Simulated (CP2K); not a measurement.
## Converging the k-point mesh: BAs (R3m, 2 atoms in the cell)

```
BAs
1.0
    3.36983     0.00000     0.00000
    1.68491     2.91836     0.00000
    1.68491     0.97279     2.75145
B As
1 1
Direct
  0.00606   0.00606   0.00606
  0.25000   0.25000   0.25000
```

Method: PBE, GPW, DZVP-MOLOPT-SR-GTH basis, GTH-PBE potentials (GTH_POTENTIALS) (CP2K 2026.2).

Base settings: CUTOFF = 400 Ry; REL_CUTOFF = 50 Ry; SMEAR/METHOD = FERMI_DIRAC; ELECTRONIC_TEMPERATURE = 232.09 K; KPOINTS/SCHEME = MONKHORST-PACK 4 4 4; GAMMA_CENTERED = T; XC_FUNCTIONAL = PBE; B/BASIS_SET = DZVP-MOLOPT-SR-GTH-q3; B/POTENTIAL = GTH-PBE-q3; As/BASIS_SET = DZVP-MOLOPT-SR-GTH-q5.

Moved along: GAMMA_CENTERED.

The second cell is the first with its lattice scaled by 0.98.

Only quantities that move along the ladder and can be compared are tabulated.

The starting cell has typed, rounded lattice constants, without a prior relaxation at this level. Its lattice was rescaled by up to half a per cent. One atom was moved a little off its site on purpose. Values carry the incompleteness of an atom-centred basis. In the base run, with a pressure of about 6 GPa the cell is away from its equilibrium volume at this level.

```csv
KPOINTS/SCHEME,free energy less the last step's (meV/atom),energy of the compressed cell less the first (meV/atom),pressure (GPa),largest difference of a force vector from the last step's (eV/Å),gap on the mesh (eV)
MONKHORST-PACK 2 2 2,1471.50,111.60,16.98,0.335,1.041
MONKHORST-PACK 3 3 3,325.68,61.01,7.34,0.100,1.064
MONKHORST-PACK 4 4 4,90.95,51.67,5.56,0.035,1.172
MONKHORST-PACK 5 5 5,28.57,49.31,5.13,0.013,0.993
MONKHORST-PACK 6 6 6,9.68,48.65,5.01,0.005,1.100
MONKHORST-PACK 7 7 7,3.47,48.47,4.98,0.002,1.020
MONKHORST-PACK 8 8 8,1.30,48.43,4.97,0.001,1.013
MONKHORST-PACK 9 9 9,0.50,48.42,4.97,0.000,1.049
MONKHORST-PACK 10 10 10,0.20,48.42,4.97,0.000,0.999
MONKHORST-PACK 11 11 11,0.08,48.42,4.97,0.000,1.030
MONKHORST-PACK 13 13 13,0.01,48.43,4.97,0.000,1.005
MONKHORST-PACK 14 14 14,0.01,48.43,4.97,0.000,1.021
MONKHORST-PACK 15 15 15,0.00,48.43,4.97,0.000,0.999
MONKHORST-PACK 17 17 17,0.00,48.43,4.97,0.000,1.003
MONKHORST-PACK 19 19 19,0.00,48.43,4.97,0.000,1.011
```

Coarsest KPOINTS/SCHEME that holds the free energy within 2 meV/atom of the last step, with all finer ones: MONKHORST-PACK 8 8 8; the step before is off by 3.5 meV/atom.

Coarsest KPOINTS/SCHEME that holds the pressure within 0.1 GPa of the last step, with all finer ones: MONKHORST-PACK 6 6 6; the step before is off by 0.15 GPa.

The energy difference between the two cells stays within 1 meV/atom of the last step's from MONKHORST-PACK 5 5 5 on, the total only from MONKHORST-PACK 9 9 9 on: much of the error is common to both cells and cancels.

The gap on the mesh jumps up and down from mesh to mesh; it is no smooth measure of convergence.
